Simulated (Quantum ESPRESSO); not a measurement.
Output of a Quantum ESPRESSO run (abridged):

```
     Message from routine setup:
     using ibrav=0 with symmetry is DISCOURAGED, use correct ibrav instead
     G-vector sticks info
     --------------------
     sticks:   dense  smooth     PW     G-vecs:    dense   smooth      PW
     Sum        3641    3641    973               336027   336027   46091

     bravais-lattice index     =            0
     lattice parameter (alat)  =      10.9773  a.u.
     unit-cell volume          =    2688.0876 (a.u.)^3
     number of atoms/cell      =           14
     number of atomic types    =            3
     number of electrons       =       212.00
     number of Kohn-Sham states=          127
     kinetic-energy cutoff     =      95.0000  Ry
     charge density cutoff     =     380.0000  Ry
     scf convergence threshold =      1.0E-10
     mixing beta               =       0.4000
     number of iterations used =            8  plain     mixing
     Exchange-correlation= PBESOL
                           (   1   4  10   8   0   0   0)

     crystal axes: (cart. coord. in units of alat)
               a(1) = (   1.000000   0.000000   0.000000 )
               a(2) = (   0.000000   1.000000   0.000000 )
               a(3) = (   0.000000   0.000000   2.032138 )

     reciprocal axes: (cart. coord. in units 2 pi/alat)
               b(1) = (  1.000000  0.000000  0.000000 )
               b(2) = (  0.000000  1.000000  0.000000 )
               b(3) = (  0.000000  0.000000  0.492093 )

     ./Ga.upf
     Pseudo is Norm-conserving + core correction, Zval = 13.0
     Using radial grid of 1902 points,  6 beta functions with:

     ./Cu.upf
     Pseudo is Norm-conserving + core correction, Zval = 19.0
     Using radial grid of 1492 points,  6 beta functions with:

     ./Te.upf
     Pseudo is Norm-conserving + core correction, Zval = 16.0
     Using radial grid of 1294 points,  9 beta functions with:

     atomic species   valence    mass     pseudopotential
     Ga               13.00    69.72300     Ga( 1.00)
     Cu               19.00    63.54600     Cu( 1.00)
     Te               16.00   127.60000     Te( 1.00)

      8 Sym. Ops. (no inversion) found

   Cartesian axes

     site n.     atom                  positions (alat units)
         1        Ga     tau(   1) = (   0.0000000   0.5000000   0.5207354  )
         2        Ga     tau(   2) = (   0.5000000   0.0000000   1.5114027  )
         3        Ga     tau(   3) = (   0.0000000   0.5000000   1.5114027  )
         4        Ga     tau(   4) = (   0.5000000   0.0000000   0.5207354  )
         5        Ga     tau(   5) = (   0.0000000   0.0000000   0.0000000  )
         6        Cu     tau(   6) = (   0.5000000   0.5000000   1.0160691  )
         7        Te     tau(   7) = (   0.2669000   0.2669000   0.2376789  )
         8        Te     tau(   8) = (   0.2669000   0.7331000   1.7944593  )
         9        Te     tau(   9) = (   0.7331000   0.7331000   0.2376789  )
        10        Te     tau(  10) = (   0.7331000   0.2669000   1.7944593  )
        11        Te     tau(  11) = (   0.2412500   0.2412500   1.2487083  )
        12        Te     tau(  12) = (   0.2412500   0.7587500   0.7834299  )
        13        Te     tau(  13) = (   0.7587500   0.7587500   1.2487083  )
        14        Te     tau(  14) = (   0.7587500   0.2412500   0.7834299  )

     number of k points=     6  Gaussian smearing, width (Ry)=  0.0007
                       cart. coord. in units 2pi/alat
        k(    1) = (   0.0000000   0.0000000   0.0000000), wk =   0.1111111
        k(    2) = (   0.0000000   0.0000000  -0.2460463), wk =   0.1111111
        k(    3) = (   0.0000000   0.3333333   0.0000000), wk =   0.4444444
        k(    4) = (   0.0000000   0.3333333  -0.2460463), wk =   0.4444444
        k(    5) = (   0.3333333   0.3333333   0.0000000), wk =   0.4444444
        k(    6) = (   0.3333333   0.3333333  -0.2460463), wk =   0.4444444

     Dense  grid:   336027 G-vectors     FFT dimensions: (  72,  72, 144)

     Initial potential from superposition of free atoms

     starting charge     211.9859, renormalised to     212.0000

     Self-consistent Calculation

     iteration #  1     ecut=    95.00 Ry     beta= 0.40
     Davidson diagonalization with overlap
     ethr =  1.00E-02,  avg # of iterations =  4.8

     Threshold (ethr) on eigenvalues was too large:
     Diagonalizing with lowered threshold

     Davidson diagonalization with overlap
     ethr =  2.15E-04,  avg # of iterations =  8.0

     total energy              =   -2816.22733281 Ry
     estimated scf accuracy    <       0.52809559 Ry

     iteration #  2     ecut=    95.00 Ry     beta= 0.40
     Davidson diagonalization with overlap
     ethr =  2.49E-04,  avg # of iterations =  3.0

     total energy              =   -2816.35845723 Ry
     estimated scf accuracy    <       0.42253431 Ry

     iteration #  3     ecut=    95.00 Ry     beta= 0.40
     Davidson diagonalization with overlap
     ethr =  1.99E-04,  avg # of iterations =  2.0

     total energy              =   -2816.39442980 Ry
     estimated scf accuracy    <       0.03652291 Ry

   [... 9 blocks of this kind left out ...]

     iteration # 13     ecut=    95.00 Ry     beta= 0.40
     Davidson diagonalization with overlap
     ethr =  4.87E-13,  avg # of iterations =  4.0

     total energy              =   -2816.40148769 Ry
     estimated scf accuracy    <          1.5E-10 Ry

     iteration # 14     ecut=    95.00 Ry     beta= 0.40
     Davidson diagonalization with overlap
     ethr =  1.00E-13,  avg # of iterations =  2.0

     End of self-consistent calculation

          k = 0.0000 0.0000 0.0000 ( 42009 PWs)   bands (ev):

  -102.8983 -60.4962 -60.4962 -60.4181 -28.2877 -28.2866 -28.2849 -28.2848
   -28.2848 -28.2832 -28.2832 -28.2827 -28.2118 -28.2117 -28.2090 -28.2090
   -28.1953 -28.1947 -28.1947 -28.1927 -28.1780 -28.1751 -28.1742 -28.1742
   [... 13 lines left out ...]

          k = 0.0000 0.0000-0.2460 ( 41830 PWs)   bands (ev):

  -102.8983 -60.4962 -60.4962 -60.4181 -28.2877 -28.2866 -28.2849 -28.2848
   -28.2848 -28.2832 -28.2832 -28.2827 -28.2118 -28.2117 -28.2090 -28.2090
   -28.1953 -28.1947 -28.1947 -28.1927 -28.1780 -28.1751 -28.1742 -28.1742
   [... 13 lines left out ...]

   [... 4 blocks of this kind left out ...]

     the Fermi energy is     8.9679 ev

!    total energy              =   -2816.40148769 Ry
     estimated scf accuracy    <          3.6E-11 Ry
     smearing contrib. (-TS)   =      -0.00000000 Ry
     internal energy E=F+TS    =   -2816.40148769 Ry

     The total energy is F=E-TS. E is the sum of the following terms:
     one-electron contribution =   -1559.98946098 Ry
     hartree contribution      =     886.28954128 Ry
     xc contribution           =    -642.59920533 Ry
     ewald contribution        =   -1500.10236266 Ry

     convergence has been achieved in  14 iterations

     Forces acting on atoms (cartesian axes, Ry/au):

     atom    1 type  1   force =     0.00000000    0.00000000   -0.00478445
     atom    2 type  1   force =     0.00000000    0.00000000    0.00478445
     atom    3 type  1   force =     0.00000000    0.00000000    0.00478445
     atom    4 type  1   force =     0.00000000    0.00000000   -0.00478445
     atom    5 type  1   force =     0.00000000    0.00000000    0.00000000
     atom    6 type  2   force =     0.00000000    0.00000000    0.00000000
     atom    7 type  3   force =     0.01051224    0.01051224   -0.00856104
     atom    8 type  3   force =     0.01051224   -0.01051224    0.00856104
     atom    9 type  3   force =    -0.01051224   -0.01051224   -0.00856104
     atom   10 type  3   force =    -0.01051224    0.01051224    0.00856104
     atom   11 type  3   force =    -0.00638043   -0.00638043   -0.01688257
     atom   12 type  3   force =    -0.00638043    0.00638043    0.01688257
     atom   13 type  3   force =     0.00638043    0.00638043   -0.01688257
     atom   14 type  3   force =     0.00638043   -0.00638043    0.01688257

     Total force =     0.052293     Total SCF correction =     0.000026

          total   stress  (Ry/bohr**3)                   (kbar)     P=       25.21
   0.00017329   0.00000000   0.00000000           25.49        0.00        0.00
   0.00000000   0.00017329   0.00000000            0.00       25.49        0.00
   0.00000000   0.00000000   0.00016761            0.00        0.00       24.66

   JOB DONE.
```

Problem. What input produced this log?

Solution. Other spellings and defaults could give the same log, and not every line can be read from it. The input that was run (DFT, PBEsol, plane waves, PseudoDojo standard norm-conserving (PBESOL) pseudopotentials):

```fortran
&CONTROL
   calculation = 'scf',
   outdir = './tmp',
   pseudo_dir = './',
   tprnfor = .true.,
   tstress = .true.,
/
&SYSTEM
   ibrav = 0,
   nat = 14,
   ntyp = 3,
   ecutwfc = 95,
   occupations = 'smearing',
   smearing = 'gauss',
   degauss = 0.000734986,
/
&ELECTRONS
   conv_thr = 1.0d-10,
   mixing_beta = 0.4,
/
ATOMIC_SPECIES
Ga    69.7230  Ga.upf
Cu    63.5460  Cu.upf
Te   127.6000  Te.upf
ATOMIC_POSITIONS {crystal}
Ga    0.000000000    0.500000000    0.256250000
Ga    0.500000000    0.000000000    0.743750000
Ga    0.000000000    0.500000000    0.743750000
Ga    0.500000000    0.000000000    0.256250000
Ga    0.000000000    0.000000000    0.000000000
Cu    0.500000000    0.500000000    0.500000000
Te    0.266900000    0.266900000    0.116960000
Te    0.266900000    0.733100000    0.883040000
Te    0.733100000    0.733100000    0.116960000
Te    0.733100000    0.266900000    0.883040000
Te    0.241250000    0.241250000    0.614480000
Te    0.241250000    0.758750000    0.385520000
Te    0.758750000    0.758750000    0.614480000
Te    0.758750000    0.241250000    0.385520000
K_POINTS {automatic}
3 3 2  0 0 0
CELL_PARAMETERS {angstrom}
   5.808953000     0.000000000     0.000000000
   0.000000000     5.808953000     0.000000000
   0.000000000     0.000000000    11.804595000
```

The starting cell comes from a database of computed structures (which also holds hypothetical and non-ambient phases and stackings), without a prior relaxation at this level. Its lattice was rescaled by a random factor within 2.5 % of one.
